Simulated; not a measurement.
```xyz
30
Lattice="4.0631 0.0000 0.0000 -2.0315 3.5187 0.0000 0.0000 0.0000 46.8621" Properties=species:S:1:pos:R:3 pbc="T T T"
Al     0.0000     0.0000    -0.0097
P      0.0000     0.0000     2.3787
Al     0.0000     2.3458     3.1091
P      0.0000     2.3458     5.4955
Al     2.0315     1.1729     6.2261
P      2.0315     1.1729     8.6123
Al     0.0000     0.0000     9.3388
P      0.0000     0.0000    11.7201
Ga     0.0000     2.3458    12.4616
P      0.0000     2.3458    14.8476
Ga     2.0315     1.1729    15.5854
P      2.0315     1.1729    17.9742
Ga     0.0000     0.0000    18.7123
P      0.0000     0.0000    21.1011
Ga     0.0000     2.3458    21.8392
P      0.0000     2.3458    24.2281
Ga     2.0315     1.1729    24.9663
P      2.0315     1.1729    27.3552
Ga     0.0000     0.0000    28.0933
P      0.0000     0.0000    30.4822
Ga     0.0000     2.3458    31.2204
P      0.0000     2.3458    33.6093
Ga     2.0315     1.1729    34.3474
P      2.0315     1.1729    36.7362
Ga     0.0000     0.0000    37.4742
P      0.0000     0.0000    39.8630
Ga     0.0000     2.3458    40.6008
P      0.0000     2.3458    42.9895
Ga     2.0315     1.1729    43.7315
P      2.0315     1.1729    46.1268
```

Values marked by level come from PBE (plane waves to 420 eV, PAW); HSE06 (plane waves to 420 eV, PAW); HSE06 with spin-orbit coupling (plane waves to 420 eV, PAW). Geometries and values that name no level are of the first. Values not marked SOC have no spin–orbit coupling; PBE gaps are too small against experiment. Its k-point mesh 9×9×1, Fermi–Dirac width 0.01 eV. HSE06 ran on meshes of its own (6×6×1, 6×6×2); its edges and gaps are taken over the mesh and over extra points off it, mostly where PBE has its edges.

Q: This cell holds two materials in layers. Name them, and give its gap and band alignment.

A: A (111) superlattice of 4 double layers of AlP and 11 of GaP (both in the zinc blende type), in-plane lattice that of GaAs; the cell holds Al4P15Ga11. Offsets are the edge of GaP less that of AlP.
- strain of bulk AlP held on this lattice, in plane and along the normal: +4.32 %, then -2.06 %
- strain of bulk GaP held on this lattice, in plane and along the normal: +4.36 %, then -1.65 %
- PBE gap of the superlattice over the mesh and listed points off it: 0.75 eV
- slope of the mean potential energy in AlP: +0.8 MV/cm × e
- slope of the mean potential energy in GaP: -0.4 MV/cm × e
- HSE06 gap of the superlattice over the mesh and listed points off it: 1.49 eV
- HSE06+SOC gap of the superlattice over the mesh and listed points off it: 1.48 eV
- valence offset, GaP less AlP (PBE): +0.34 eV
- conduction offset, GaP less AlP (PBE): -0.36 eV
- alignment (PBE): type I (straddling)
- valence offset, GaP less AlP (HSE06 edges on the PBE line-up): +0.40 eV
- conduction offset, GaP less AlP (HSE06 edges on the PBE line-up): -0.25 eV
- alignment (HSE06 edges on the PBE line-up): type I (straddling)
